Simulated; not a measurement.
The starting structures come from a database of crystals and need not be the phases stable at ambient conditions.

 Where the default PAW files enter, the runs use the earlier of the program's two default sets.

# Evanescent states of BaTi(BO3)2 (R-3, not sure to be the ambient phase, 10 atoms a cell, 12.5 Å³ an atom, -5 GPa at this level) along the normal of (101)

These are r2SCAN (plane waves, PAW) values and carry that method's errors.

The gap is the functional's own. No spin-orbit coupling. Mid-gap values are interpolated on the energy grid.

Energies count from the valence-band top; κ is the least over a 8×6 mesh across the current.

| E (eV) | κ (1/Å) | where |
|---|---|---|
| 0.07 | 0.201 | off Γ |
| 0.21 | 0.295 | off Γ |
| 0.35 | 0.324 | Γ |
| 0.49 | 0.346 | Γ |
| 0.63 | 0.363 | Γ |
| 0.77 | … | Γ |
| 0.91 | … | Γ |
| 1.05 | … | Γ |
| 1.19 | … | Γ |
| 1.33 | … | Γ |
| 1.47 | … | Γ |
| 1.61 | … | Γ |
| 1.75 | … | Γ |
| 1.89 | … | Γ |
| 2.03 | … | Γ |
| 2.17 | 0.374 | Γ |
| 2.31 | 0.358 | Γ |
| 2.45 | 0.332 | Γ |
| 2.59 | 0.287 | Γ |
| 2.73 | 0.204 | Γ |

Problem. Fill in the missing entries.

Solution. 
- 0.77, κ (1/Å): 0.376
- 0.91, κ (1/Å): 0.385
- 1.05, κ (1/Å): 0.392
- 1.19, κ (1/Å): 0.396
- 1.33, κ (1/Å): 0.398
- 1.47, κ (1/Å): 0.399
- 1.61, κ (1/Å): 0.398
- 1.75, κ (1/Å): 0.396
- 1.89, κ (1/Å): 0.392
- 2.03, κ (1/Å): 0.385
